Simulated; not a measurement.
## CoSi with two functionals, biaxial strain −1.04 %, plane normal [111], relaxed out of plane

Base system: CoSi (space group P2_13, No. 198; a = 4.4311 Å; non-magnetic). Axes: x, y, z lie along the cube axes.

(Cell as relaxed with PBE.)

Levels (PAW, earlier PAW set): PBE (420 eV, without spin-orbit coupling); r2SCAN (500 eV, without spin-orbit coupling).

Each level relaxes its own structure.

```json
[
 {"base": "volume per atom", "PBE": "10.88 Å³", "r2SCAN": "10.52 Å³"},
 {"base": "lattice parameter a", "PBE": "4.431 Å", "r2SCAN": "4.383 Å"},
 {"base": "band gap", "PBE": "zero", "r2SCAN": "zero"}
]
```

Modification: compressive biaxial strain of 1.04 % in the plane normal to [111], as in epitaxy on a mismatched substrate; the out-of-plane cell vector and the atoms relax.

| quantity | PBE | r2SCAN |
|---|---|---|
| energy relative to the base (free energy F) | +3.1 meV/atom | +3.4 meV/atom |
| pressure (mean of the normal stresses, compression positive) | 3.0 GPa | 3.4 GPa |
| band gap | zero | zero |
| volume per atom | 10.73 Å³ | 10.39 Å³ |

PBE's pressure lies 0.4 GPa below r2SCAN's; PBE's volume per atom lies 0.348 Å³ above r2SCAN's (3.4 %); the two agree on the band gap. Neither level is exact; r2SCAN is the comparison here, not a measurement.

Stability against distortions was not tested. Seeded moments were not kept for the base. All final runs are without spin polarisation. CoSi is a semimetal, so the zero gap is a property of the material.
